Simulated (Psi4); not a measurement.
Psi4 1.11, WB97X/def2-svpd: Al(Me)2(OH)(NH3) (N.[CH3][Al]([CH3])[OH]), 15 atoms. The geometry is a generated start, not checked to be a minimum at this level.

```
Item                                  Value
--------------------------  ---------------
task                                 energy
method                                wb97x
basis                             def2-svpd
memory                                 3 GB
maxiter                                 100
keys of the molecule block      symmetry c1
scf_type                       df (default)
diis_max_vecs                  10 (default)
e_convergence               1e-06 (default)
d_convergence               1e-06 (default)
dft_radial_points              75 (default)
dft_spherical_points          302 (default)
basis functions                         187
grid points                          322455
```

```xyz
15

Al    -0.1583     0.4599     0.1832
C      1.8433     0.6679     0.1744
H      2.3783    -0.2810     0.2679
H      2.1848     1.2784     1.0140
H      2.2343     1.1585    -0.7232
C     -1.0055    -0.7589     1.5408
H     -1.7806    -1.4204     1.1399
H     -1.4944    -0.1799     2.3307
H     -0.2846    -1.4041     2.0468
O     -1.0703     1.7197    -0.3927
H     -1.5674     2.4978    -0.5920
N     -0.3003    -0.7921    -1.5311
H     -1.2060    -0.6459    -1.9650
H     -0.1987    -1.7757    -1.3056
H      0.4253    -0.5240    -2.1880
```

With the defaults (damping_percentage = 0, diis = true, scf_initial_accelerator = adiis, guess = auto, which took SAD, diis_start = 1, level_shift = 0, level_shift_cutoff = 0.01) it converges in 8 SCF iterations. One run each on 2 threads, with these changes:
- guess = sap
- diis_start = 4
- guess = core
- damping_percentage = 60
- level_shift = 0.5, level_shift_cutoff = 0.001
- scf_initial_accelerator = ediis
- scf_initial_accelerator = none
- guess = gwh
- damping_percentage = 60, diis = false, scf_initial_accelerator = none

Question: Name the settings that don't reach the solution of the defaults.

Answer: No convergence: damping_percentage = 60; damping_percentage = 60, diis = false, scf_initial_accelerator = none (the run ends without SCF convergence in 100 iterations). The rest reach the solution of the defaults.

| setting | SCF iterations | end |
|---|---|---|
| the defaults | 8 | same solution |
| scf_initial_accelerator = ediis | 8 | same solution |
| scf_initial_accelerator = none | 8 | same solution |
| level_shift = 0.5, level_shift_cutoff = 0.001 | 8 | same solution |
| guess = sap | 9 | same solution |
| diis_start = 4 | 11 | same solution |
| guess = gwh | 12 | same solution |
| guess = core | 14 | same solution |
| damping_percentage = 60 | 100 | no convergence |
| damping_percentage = 60, diis = false, scf_initial_accelerator = none | 100 | no convergence |
